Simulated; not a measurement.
**One base run on ZnS (P6_3mc, 28 atoms in the cell) and variants with one or two settings moved**

```
CELL_PARAMETERS angstrom
      3.78920     0.00000     0.00000
     -1.89460     3.28155     0.00000
      0.00000     0.00000    43.38647
ATOMIC_POSITIONS crystal
  Zn 0.66667 0.33333 0.07150
  Zn 0.33333 0.66667 0.57150
  Zn 0.00000 0.00000 0.64290
  Zn 0.00000 0.00000 0.14290
  Zn 0.33333 0.66667 0.78570
  Zn 0.66667 0.33333 0.28570
  Zn 0.00000 0.00000 0.35720
  Zn 0.00000 0.00000 0.85720
  Zn 0.66667 0.33333 0.92860
  Zn 0.33333 0.66667 0.42860
  Zn 0.33333 0.66667 0.21430
  Zn 0.66667 0.33333 0.71430
  Zn 0.33333 0.66667 0.00000
  Zn 0.66667 0.33333 0.50000
  S  0.33333 0.66667 0.48200
  S  0.66667 0.33333 0.98200
  S  0.33333 0.66667 0.05360
  S  0.66667 0.33333 0.55360
  S  0.66667 0.33333 0.33930
  S  0.33333 0.66667 0.83930
  S  0.00000 0.00000 0.41070
  S  0.00000 0.00000 0.91070
  S  0.66667 0.33333 0.76780
  S  0.33333 0.66667 0.26780
  S  0.00000 0.00000 0.19640
  S  0.00000 0.00000 0.69640
  S  0.66667 0.33333 0.12500
  S  0.33333 0.66667 0.62500
```

Base run A: PBE, PAW files, self-consistent single point.

Its settings: basis.ecutwfc = 30.9 Ry; kpoints.mp_grid.grid = 5 5 1; hamiltonian.xc = pbe; hamiltonian.pseudopotentials = {kind: paw} (the program's default PAW files); scf.occupations.method = fixed.

The starting cell comes from a database of computed structures (which also holds hypothetical and non-ambient phases and stackings), without a prior relaxation at this level. Its lattice was rescaled by a random factor within 2.5 % of one. In the base run, with a pressure of about 4 GPa the cell is away from its equilibrium volume at this level. The program's pressure includes its estimate of the finite-basis (Pulay) stress.

ΔF is the free energy per atom less that of run A. 

Runs:
- B: kpoints.mp_grid.grid: 5 5 1 → 16 16 2
- C: scf.occupations.method: fixed → methfessel_paxton; scf.occupations.width: default → 0.0018 Ry
- D: scf.convergence.dr2_threshold: default (1e-07 eV) → 0.0001 eV
- E: scf.mixing.algorithm: default (the program chose MSR1) → anderson; scf.mixing.beta: default → 0.5
- F: scf.mixing.preconditioner: default (the program chose Resta) → local_kerker
- G: scf.mixing.algorithm: default (the program chose MSR1) → msr1; scf.mixing.ndim: default → 12

```csv
run,ΔF (meV/atom),pressure (GPa),largest force (eV/Å),gap on the mesh (eV),k-points
A,0.00,3.55,0.028,2.214,5
B,-3.0,3.51,0.032,2.215,60
C,0.00,3.55,0.028,2.214,5
D,0.00,3.55,0.028,2.214,5
E,0.00,3.55,0.028,2.214,5
F,0.00,3.55,0.028,2.214,5
G,0.00,3.55,0.028,2.214,5
```

Run D against A: The free energy hardly moves (within 1 meV/atom), the pressure stays at 3.55 GPa, the largest force stays at 0.028 eV/Å and the gap on the mesh stays at 2.214 eV.

Run C against A: The free energy stays essentially unchanged (within 1 meV/atom), the pressure stays at 3.55 GPa, the largest force stays at 0.028 eV/Å and the gap on the mesh stays at 2.214 eV.

Keys are those of the program.
